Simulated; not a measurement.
The starting structures come from a database of crystals and need not be the phases stable at ambient conditions.

Input:

```yaml
crystal:
  lattice:
    - [3.95591, 0.00000, 0.00000]
    - [-1.97795, 3.42592, 0.00000]
    - [0.00000, 0.00000, 5.17035]
  atoms:
    - { symbol: Fe, position: [0.00000, 0.00000, 0.00000] }
    - { symbol: Fe, position: [0.00000, 0.00000, 0.50000] }
    - { symbol: Sb, position: [0.66667, 0.33333, 0.25000] }
    - { symbol: Sb, position: [0.33333, 0.66667, 0.75000] }
```

Space group of this cell: P6_3/mmc, NiAs type. The cell is strained (c stretched by 3 % at fixed volume); by PBEsol its mean pressure is -5.7 GPa.

Signs of the converged moments (0: under 0.4 μB), in the order of the atoms: + + 0 0.

The collinear ferromagnetic order is the one the run converged to, not the starting moments' own, and was not compared with others, so it need not be the ground state. The moments are laid along axes of the conventional cell, in Cartesian components: c = (0.00, 0.00, 1.00); a = (1.00, 0.00, 0.00); a+2b = (0.00, 1.00, 0.00). Mesh 18×18×10, Fermi-Dirac width 0.05 eV; energies are free energies at that width, and shape anisotropy is left out.

Task: State the easy direction and the energies of the other directions according to PBEsol with self-consistent spin-orbit coupling run with an electronic-structure code.

Result: Lowest: in the plane, a and a+2b alike within 0.02 meV. E(a) − E(c) = -0.44 meV a cell (-1.0 MJ/m³); E(a+2b) − E(c) = -0.44 meV a cell (-1.0 MJ/m³).
